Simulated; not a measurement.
## cubic ferromagnetic anti-perovskite Mn3GeN with two functionals, pressure 0.7 GPa

Base system: Mn₃GeN in the anti-perovskite structure (space group Pm-3m, No. 221; a = 3.765 Å; set ferromagnetic; Mn₃GeN is a known nitride, but the real one is antiferromagnetic and distorts from this cubic cell on cooling).

(Cell as relaxed with PBE.)

Levels (PAW): PBE (420 eV, scalar-relativistic without spin-orbit coupling); PBEsol (420 eV, scalar-relativistic without spin-orbit coupling).

Each level relaxes its own structure.

| base | PBE | PBEsol |
|---|---|---|
| volume per atom | 10.67 Å³ | 10.26 Å³ |
| lattice parameter a | 3.765 Å | 3.716 Å |
| band gap | zero | zero |
| largest site moment | 0.75 μB | 0.65 μB |

One thing is altered: cell and atoms relaxed at a pressure of 0.7 GPa.

```
quantity                  PBE  PBEsol
-------------------  --------  ------
band gap                 zero     ___
largest site moment   0.74 μB     ___
volume per atom      10.64 Å³     ___
```

Question: What does PBEsol give?

Answer: 
- band gap, PBEsol: zero
- largest site moment, PBEsol: 0.64 μB
- volume per atom, PBEsol: 10.24 Å³

PBE's largest site moment lies 0.10 μB above PBEsol's; PBE's volume per atom lies 0.40 Å³ above PBEsol's (3.9 %); the two agree on the band gap. Neither level is exact; PBEsol is the comparison here, not a measurement.

Only ferromagnetic order was run, so the volumes and moments are those of this low-moment state, not of the real antiferromagnet. Load acts through the strain it causes; cell and atoms are relaxed under it. No phonon test of stability was made.
